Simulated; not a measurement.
Consider this model of liquid or glassy (it is in mid-quench) Al30O33N8. The frame is taken from the quench, at a set temperature of 2320 K (mean kinetic temperature of the ramp that ends there 2512 K), run with the CHGNet potential and a short-range wall. O and N atoms were pushed apart under 1.9 Å during the dynamics, to hinder bonds among them. The volume is set by the preparation, not predicted. It is a model cell: composition and starting density were chosen by hand, and all elements were melted together. The stretch lasted under a few ps.

```
CELL_PARAMETERS angstrom
      9.44238     0.00000     0.00000
      0.00000     9.44238     0.00000
      0.00000     0.00000     9.44238
ATOMIC_POSITIONS crystal
  Al 0.19989 0.51423 0.86794
  Al 0.06896 0.43841 0.23102
  Al 0.62752 0.38403 0.09010
  Al 0.97480 0.69142 0.77254
  Al 0.86045 0.95134 0.50262
  Al 0.29302 0.92872 0.18096
  Al 0.87873 0.13269 0.99402
  Al 0.33469 0.26990 0.58947
  Al 0.05229 0.15569 0.65781
  Al 0.53663 0.96922 0.97899
  Al 0.59543 0.92922 0.27203
  Al 0.83451 0.45748 0.69573
  Al 0.60108 0.42220 0.49204
  Al 0.28083 0.44967 0.40543
  Al 0.83603 0.92446 0.82385
  Al 0.52634 0.32339 0.85332
  Al 0.58595 0.62408 0.81098
  Al 0.27764 0.99469 0.54898
  Al 0.77471 0.60909 0.33722
  Al 0.93070 0.80078 0.15611
  Al 0.02451 0.06754 0.31632
  Al 0.17208 0.80249 0.97479
  Al 0.13670 0.74884 0.38483
  Al 0.35217 0.47158 0.11322
  Al 0.36311 0.17784 0.29973
  Al 0.40758 0.66370 0.51217
  Al 0.90139 0.30128 0.43979
  Al 0.67597 0.76609 0.56501
  Al 0.27290 0.11005 0.84886
  Al 0.56299 0.71363 0.14705
  O  0.47453 0.34245 0.03373
  O  0.57465 0.74490 0.95543
  O  0.28328 0.81781 0.51170
  O  0.93657 0.63794 0.22333
  O  0.88155 0.26795 0.63337
  O  0.15510 0.79413 0.19251
  O  0.31733 0.34624 0.26195
  O  0.14111 0.56749 0.33490
  O  0.21755 0.06722 0.26044
  O  0.14063 0.46374 0.05460
  O  0.43900 0.80241 0.29575
  O  0.45108 0.17485 0.77278
  O  0.76977 0.55190 0.84419
  O  0.93746 0.97741 0.12070
  O  0.72873 0.24637 0.03176
  O  0.18725 0.69598 0.83084
  O  0.65945 0.93880 0.47014
  O  0.95917 0.08727 0.82763
  O  0.64053 0.52588 0.20578
  O  0.01541 0.50242 0.77588
  O  0.21573 0.27407 0.74646
  O  0.91084 0.50000 0.44187
  O  0.16601 0.31125 0.49944
  O  0.73490 0.77865 0.20826
  O  0.69308 0.03043 0.87890
  O  0.37488 0.63881 0.12447
  O  0.98311 0.28135 0.22974
  O  0.00393 0.81950 0.92629
  O  0.39035 0.52746 0.86365
  O  0.20954 0.99883 0.70215
  O  0.52831 0.73186 0.67448
  O  0.36722 0.13175 0.48816
  O  0.67046 0.29213 0.40015
  N  0.65904 0.60564 0.47448
  N  0.62633 0.39145 0.70301
  N  0.98011 0.11044 0.49597
  N  0.50818 0.05503 0.15789
  N  0.32491 0.94720 0.95493
  N  0.86607 0.80381 0.67047
  N  0.41145 0.47375 0.55633
  N  0.97959 0.87082 0.36300
```

Method: PBE, scalar-relativistic without spin-orbit coupling (plane waves to 420 eV, PAW). Sampling: the zone centre alone; Fermi-Dirac width 0.1 eV; no spin polarisation.

Question: What static pressure (without the ions' kinetic part) does the frame have on this sampling and cutoff?

Answer: 1.59 GPa

Question: Which atoms bear the largest forces, and how large is the r.m.s. force component?

Answer: Al3 (7.93 eV/Å along [0.86, 0.05, 0.51]), Al8 (7.22 eV/Å along [-0.13, 0.63, 0.77]), O58 (6.37 eV/Å along [-1.00, 0.01, -0.02]), O44 (6.15 eV/Å along [-0.13, 0.98, -0.13]), Al19 (6.03 eV/Å along [0.72, -0.27, -0.64]), Al30 (5.53 eV/Å along [-0.43, -0.85, -0.30]), O38 (5.34 eV/Å along [0.84, -0.10, 0.53]), Al6 (5.04 eV/Å along [0.67, -0.55, -0.49]). The r.m.s. component is 2.09 eV/Å.
